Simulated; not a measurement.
# Na: thickness series

The reference is Na in the bcc (W type) structure (space group Im-3m, No. 229).

```
CELL_PARAMETERS angstrom
     -2.09840     2.09840     2.09840
      2.09840    -2.09840     2.09840
      2.09840     2.09840    -2.09840
ATOMIC_POSITIONS crystal
  Na 0.00000 0.00000 0.00000
```

Cartesian axes are those of the cell as printed.

Free-standing slabs (1 atom(s) a layer) normal to [110] with 15 Å of vacuum; in-plane cell held at bulk. Atoms were relaxed from bulk positions, but those of the 2-layer slab stayed where they started, so its distance is the bulk one and not a sign that it wouldn't contract.

Level of theory: PBE (plane waves to 420 eV, PAW, scalar-relativistic without spin-orbit coupling), earlier PAW set.

Notes on the quantities. excess energy per area of both faces: slab less bulk energy over the cell's area: twice a surface energy; uncertain by up to 0.09 J/m²; layer's space group: with vacuum.

| variant | shortest interatomic distance | excess energy per area of both faces | layer's space group |
|---|---|---|---|
| base | 3.635 Å | – | – |
| 1 layer | 3.635 Å | – | Cmmm (No. 65) |
| 2 layers | 3.635 Å | 0.42 J/m² | Cmme (No. 67) |
| 3 layers | [?] | [?] | Cmmm (No. 65) |
| 4 layers | 3.596 Å | 0.42 J/m² | Cmme (No. 67) |
| 5 layers | 3.595 Å | 0.4 J/m² | Cmmm (No. 65) |
| 6 layers | 3.568 Å | 0.4 J/m² | Cmme (No. 67) |
| 7 layers | 3.581 Å | 0.4 J/m² | Cmmm (No. 65) |

Problem. Fill in the withheld entries from the trend.

Solution. 
- 3 layers, shortest interatomic distance: 3.600 Å
- 3 layers, excess energy per area of both faces: 0.43 J/m²

The excess energy carries the mismatch between the slab's and the bulk's meshes. No phonon test of stability was made.

The program is a first-principles code.
